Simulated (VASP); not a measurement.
# ZrO2: transverse stress against strain

ZrO2 (fluorite, Fm-3m, 10.843 Å³/atom and stress up to 0.24 GPa in the relaxed cell, cube axes along x, y and z) under a strain ε along a cube axis (axis z), the other axes held. PBEsol in VASP (plane waves, PAW), 600 eV, 10×10×10 Γ-centred mesh, Gaussian smearing 0.05 eV; ions are relaxed, or left where forces stay under 0.02 eV/Å, within the symmetry of each cell. Stress is positive for a compressed cell.

Here s stands for strain and y for stress xx.

```csv
strain (%),stress xx (GPa)
-1.00,0.87
-0.50,0.30
0.00,-0.24
0.50,-0.76
1.00,-1.26
2.50,?
```

**Question.** Using a straight line, estimate the missing y at s = 2.50 from the other rows, showing the fit.

**Answer.** Means: s 0, y -0.218. About the means, the sum of products is -2.6600 and the sum of squares of s is 2.5000; the slope is their ratio. Least squares gives y = -0.218 - 1.0640·s. Residuals (row less fit): 0.024, -0.014, -0.022, -0.010, 0.022; standard error 0.025 (degrees of freedom: 3). The slope gives the elastic constant C12 = 106 ± 2 GPa (± standard error of the fit, which holds the terms cut off). At the withheld row, y = -0.218 - 1.0640 × 2.5 = -2.878 GPa. The calculation gives -2.63 GPa, 0.248 GPa above the prediction (7.1 % of the range of y in the table). The row lies outside the fitted rows, so this is an extrapolation. From the scatter of the fitted rows alone, a prediction at this place has a standard error of 0.048 GPa, so the miss is 5.2 times that.

A polynomial of degree 2 through the 7 other runs of the series gives -2.63 there, so most of the miss is curvature that the fit leaves out. The primitive cell can neither tilt nor turn polar against its symmetry, as such crystals can under strain. ZrO2 is here the high-temperature cubic form, which is unstable at 0 K; the monoclinic form is the stable one. Rows are the converged runs of the series near zero and its far end, less any whose ions stayed unrelaxed beside relaxed ones; series whose fitted rows scatter by over a few per cent of the range, as at a crossing or softening among them, aren't shown in this form. Most that stay on the fit to the last digits aren't either.
